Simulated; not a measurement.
# Effect of biaxial strain −4.84 %, plane normal [001], relaxed out of plane on VN

Consider VN in the rock salt structure (space group Fm-3m, No. 225; a = 4.116 Å; ferromagnetic; relaxed with 0.1 eV smearing). Axes: x, y, z lie along the cube axes.

One thing is altered: biaxial strain −4.84 %, plane normal [001], relaxed out of plane (Cartesian); in-plane vectors clamped, the third vector and the atoms free.

Computed with r2SCAN/PAW, scalar-relativistic without spin-orbit coupling. Γ-centred 24×24×24 mesh, Fermi–Dirac width 0.1 eV.

```tsv
quantity	base	changed	shift
volume per atom	8.72 Å³	8.08 Å³	-0.64 Å³
space group	Fm-3m (No. 225)	I4/mmm (No. 139)	–
shortest interatomic distance	2.058 Å	1.959 Å	-0.0996 Å
energy relative to the base (free energy F)	0 meV/atom	+97 meV/atom	+97 meV/atom
band gap	zero	zero	–
magnetic state	ferromagnetic	non-magnetic	–
largest site moment	0.65 μB	0.00 μB	-0.65 μB
out-of-plane strain	–	+2.37 %	–
ratio −ε⊥/ε∥	–	0.49	–
mean in-plane stress (compression positive)	–	+43.8 GPa	–
```

Final structure (turned so that z lies along the plane normal):

```
CELL_PARAMETERS angstrom
      2.76980     0.00000     0.00000
      0.00000     2.76980     0.00000
      1.38490    -1.38490     2.10690
ATOMIC_POSITIONS crystal
  N  0.00000 0.00000 0.00000
  V  0.50000 0.50000 0.00000
```

The magnetic state is the one reached from the starting moments; the real material's order can differ, and small cells can't hold many antiferromagnetic ones. Stability against distortions was not tested. Starting moments died away, wholly or in part, for biaxial strain −4.84 %, plane normal [001], relaxed out of plane and the base; another magnetic solution may exist.
